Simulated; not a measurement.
## By hand: surface energy of the Pd(111) slab, the mean of its two faces

Consider the surface energy of the Pd(111) slab, the mean of its two faces. Reaction: 9 Pd (fcc) → cell A.

A: a slab of Pd (fcc, Fm-3m) cut along (111), 9 atoms, hexagonal cell of 2.79 Å (6.7 Å²), symmetry P-3m1, 18.2 Å thick under 16 Å of vacuum, in-plane vectors held at the crystal's; planes from bottom to top: Pd × 9; all atoms within 0.5 Å of the crystal's sites, so no reconstruction; spin state with PBE: run without spin.

Setting: static, neutral cells (PAW) whose structures rest at the PBE level. The program runs with its default PAW set. Other levels take these structures. The lattices are those relaxed with PBE, so at other levels the solids can be strained, which adds to the spread.

Total energies of the cells in eV, at zero smearing width. They compare only within one column; the weights balance every element.

```tsv
cell	atoms	weight	r2SCAN+D4	RPBE
A: Pd(111) slab	9	+1	-62871.57913	-62824.20636
Pd (fcc)	1	−9	-6985.89554	-6980.56907
```

r2SCAN+D4: (-62871.57913) − 9 × (-6985.89554) = 1.4808 eV; dividing by 2 × 6.741 Å² and converting at 16.022 J/m² per eV/Å² gives 1.76 J/m².

RPBE: (-62824.20636) − 9 × (-6980.56907) = 0.9153 eV; dividing by 2 × 6.741 Å² and converting at 16.022 J/m² per eV/Å² gives 1.09 J/m².
